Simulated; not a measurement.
A structure of wurtzite CdSe, (0001) cell, strained to CdS -1.0% (held in plane at the lattice of CdS strained by -1 %) off equilibrium:

```yaml
crystal:
  lattice:
    - [4.15433, 0.00000, 0.00000]
    - [-2.07716, 3.59775, 0.00000]
    - [0.00000, 0.00000, 7.40123]
  atoms:
    - { symbol: Cd, position: [0.33333, 0.66667, 0.00000] }
    - { symbol: Se, position: [0.33333, 0.66667, 0.37600] }
    - { symbol: Cd, position: [0.66667, 0.33333, 0.50000] }
    - { symbol: Se, position: [0.66667, 0.33333, 0.87600] }
```

Calculation: PBE (plane waves to 420 eV, PAW). Scalar-relativistic, without spin–orbit coupling. Its k-point mesh 9×9×4, Fermi–Dirac width 0.01 eV.

Problem. What forces act on the atoms (eV/Å, in the order given), and what is the pressure?

Solution. 
```json
[
 {"atom": "Cd1", "Fx": "0.000", "Fy": "0.000", "Fz": "0.594"},
 {"atom": "Se2", "Fx": "0.000", "Fy": "0.000", "Fz": "-0.594"},
 {"atom": "Cd3", "Fx": "0.000", "Fy": "0.000", "Fz": "0.594"},
 {"atom": "Se4", "Fx": "0.000", "Fy": "0.000", "Fz": "-0.594"}
]
```

Pressure: 4.58 GPa.
